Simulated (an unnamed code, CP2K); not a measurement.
A CP2K input for a self-consistent single point of LaAlH6 (R-3m, 8 atoms in the cell) (DFT PBEsol, GPW, DZVP-MOLOPT-SR-GTH basis, GTH-PBE potentials (GTH_POTENTIALS)):

```
&GLOBAL
  PROJECT scf
  RUN_TYPE ENERGY_FORCE
  PRINT_LEVEL MEDIUM
&END GLOBAL
&FORCE_EVAL
  METHOD Quickstep
  STRESS_TENSOR ANALYTICAL
  &DFT
    BASIS_SET_FILE_NAME BASIS_MOLOPT
    BASIS_SET_FILE_NAME BASIS_MOLOPT_UCL
    POTENTIAL_FILE_NAME GTH_POTENTIALS
    &QS
      METHOD GPW
      EPS_DEFAULT 1E-10
    &END QS
    &MGRID
      CUTOFF 500
      REL_CUTOFF 50
      NGRIDS 5
    &END MGRID
    &SCF
      SCF_GUESS ATOMIC
      EPS_SCF 1E-6
      MAX_SCF 100
      ADDED_MOS 5
      &DIAGONALIZATION
        ALGORITHM STANDARD
      &END DIAGONALIZATION
      &MIXING
        METHOD BROYDEN_MIXING
        ALPHA 0.3
        NBUFFER 8
      &END MIXING
    &END SCF
    &KPOINTS
      SCHEME MACDONALD 6 6 6 0.08333333333 0.08333333333 0.08333333333
    &END KPOINTS
    &XC
      &XC_FUNCTIONAL
        &PBE
          PARAMETRIZATION PBESOL
        &END PBE
      &END XC_FUNCTIONAL
    &END XC
    &PRINT
      &MO
        EIGENVALUES T
        OCCUPATION_NUMBERS T
        NDIGITS 8
        FILENAME mo
        &EACH
          QS_SCF 0
        &END EACH
        ADD_LAST NUMERIC
      &END MO
      &MULLIKEN ON
      &END MULLIKEN
    &END PRINT
  &END DFT
  &SUBSYS
    &CELL
      A 4.32858800 0.00000000 0.00000000
      B -0.62497800 4.28323200 0.00000000
      C -0.62497700 -0.72278800 4.22180700
      PERIODIC XYZ
    &END CELL
    &COORD
      SCALED
      La       0.50000000     0.50000000     0.50000000
      Al       0.00000000     0.00000000     0.00000000
      H        0.93995000     0.29183000     0.29183000
      H        0.06005000     0.70817000     0.70817000
      H        0.29183000     0.93995000     0.29183000
      H        0.70817000     0.06005000     0.70817000
      H        0.29183000     0.29183000     0.93995000
      H        0.70817000     0.70817000     0.06005000
    &END COORD
    &KIND La
      BASIS_SET DZVP-MOLOPT-SR-GTH
      POTENTIAL GTH-PBE-q11
    &END KIND
    &KIND Al
      BASIS_SET DZVP-MOLOPT-SR-GTH
      POTENTIAL GTH-PBE-q3
    &END KIND
    &KIND H
      BASIS_SET DZVP-MOLOPT-SR-GTH
      POTENTIAL GTH-PBE-q1
    &END KIND
  &END SUBSYS
  &PRINT
    &FORCES ON
    &END FORCES
    &STRESS_TENSOR ON
    &END STRESS_TENSOR
  &END PRINT
&END FORCE_EVAL
```

### Question
Give the unnamed-code input for the same structure, mesh, smearing and functional.

### Answer
This is the input that was run; spellings and numerical settings could be chosen otherwise.

Unnamed-code input:
```yaml
crystal:
  lattice:
    - [3.27429000, 1.89041200, 2.10761600]
    - [-3.27429000, 1.89041200, 2.10761600]
    - [0.00000000, -3.78082400, 2.10761600]
  atoms:
    - { symbol: La, position: [0.50000000, 0.50000000, 0.50000000] }
    - { symbol: Al, position: [0.00000000, 0.00000000, 0.00000000] }
    - { symbol: H, position: [0.93995000, 0.29183000, 0.29183000] }
    - { symbol: H, position: [0.06005000, 0.70817000, 0.70817000] }
    - { symbol: H, position: [0.29183000, 0.93995000, 0.29183000] }
    - { symbol: H, position: [0.70817000, 0.06005000, 0.70817000] }
    - { symbol: H, position: [0.29183000, 0.29183000, 0.93995000] }
    - { symbol: H, position: [0.70817000, 0.70817000, 0.06005000] }
kpoints:
  mp_grid:
    grid: [6, 6, 6]
hamiltonian:
  xc: pbesol
  pseudopotentials:
    paw: { folder: ./paw }
    kind: paw
scf:
  occupations:
    method: fixed
output:
  forces: true
  eigenvalues: true
  stress: true
```

Basis, cutoffs, solver keys and any potentials are the target program's own. This input uses DFT, PBEsol, plane waves, PAW files made with PBE.

The starting cell comes from a database of computed structures (which also holds hypothetical and non-ambient phases and stackings), without a prior relaxation at this level. Its lattice was rescaled by a random factor within 2.5 % of one.
